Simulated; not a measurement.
Consider a 16-atom cell of Ga(P,As) started in the zinc blende structure, site fractions P 0.625, As 0.375, short-range order -0.24 in the first shell of the mixed sites (0 is random, a negative value favours unlike neighbours), space group I-4m2 at the end, an ordered arrangement that its symmetry holds. Its start:

```
CELL_PARAMETERS angstrom
      0.00000     5.59259     5.59364
      5.59259     0.00000     5.59364
      5.59259     5.59259     0.00000
ATOMIC_POSITIONS crystal
  Ga 0.99630 0.99630 0.99502
  Ga 0.99630 0.99630 0.51239
  Ga 0.00895 0.50817 0.99144
  Ga 0.01239 0.49502 0.49630
  Ga 0.50817 0.00895 0.99144
  Ga 0.49502 0.01239 0.49630
  Ga 0.49144 0.49144 0.00817
  Ga 0.49144 0.49144 0.50895
  As 0.12465 0.12465 0.12535
  P  0.12500 0.12500 0.62500
  P  0.12459 0.62541 0.12541
  P  0.12459 0.62541 0.62459
  P  0.62541 0.12459 0.12541
  P  0.62541 0.12459 0.62459
  As 0.62500 0.62500 0.12500
  As 0.62535 0.62535 0.62465
```

The mixing enthalpy is taken against the end members in the zinc blende type, relaxed in the same cell and mesh.

All values below come from PBE (plane waves to 420 eV, PAW). No spin–orbit coupling; PBE gaps are too small against experiment. Its k-point mesh 4×4×4, Fermi–Dirac width 0.01 eV.

```json
[
 {"end member": "GaP", "weight": "0.625", "volume per atom (Å³)": "20.88", "PBE gap (eV)": "1.57"},
 {"end member": "GaAs", "weight": "0.375", "volume per atom (Å³)": "23.70", "PBE gap (eV)": "0.16"}
]
```

Question: Predict the alloy's volume, bond lengths, mixing enthalpy and gap.

Answer: 
```
Property                                                                                               Result
----------------------------------------------------------  -------------------------------------------------
volume per atom                                                                                      21.86 Å³
Ga–P bonds                                                       2.401 Å on average, from 2.391 to 2.409 (20)
As–Ga bonds                                                      2.457 Å on average, from 2.452 to 2.464 (12)
mixing enthalpy per site of the mixed sublattice                                                       18 meV
departure of the mean lattice parameter from Vegard's line  under 0.15 %, inside the noise of the relaxations
PBE gap over the mesh and listed points off it                                                        0.97 eV
```
